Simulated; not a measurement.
## BaTiO3: pressure series

The reference is BaTiO3 (space group P4mm, No. 99; a = 3.985 Å, c = 4.204 Å).

Cell and atoms are relaxed at each pressure. At all three pressures the cell is cubic (Pm-3m, No. 221), without the polar distortion. Each of these relaxations started from a cell already cubic from a previous step, so a return of the distortion was not tested.

Level of theory: PBE (PAW, without spin-orbit coupling), earlier PAW set.

Candidates:
(a) pressure 100 GPa
(b) pressure 50 GPa
(c) pressure 75 GPa

Before the change:

The band gap is 1.85 eV.

**Question.** Order them by band gap, lowest first.

**Answer.** (a) pressure 100 GPa (1.95 eV), (c) pressure 75 GPa (2.00 eV), (b) pressure 50 GPa (2.02 eV)

Load acts through the strain it causes; cell and atoms are relaxed under it. No phonon test of stability was made. Competing high-pressure phases were not computed. The final runs are not spin-polarised.
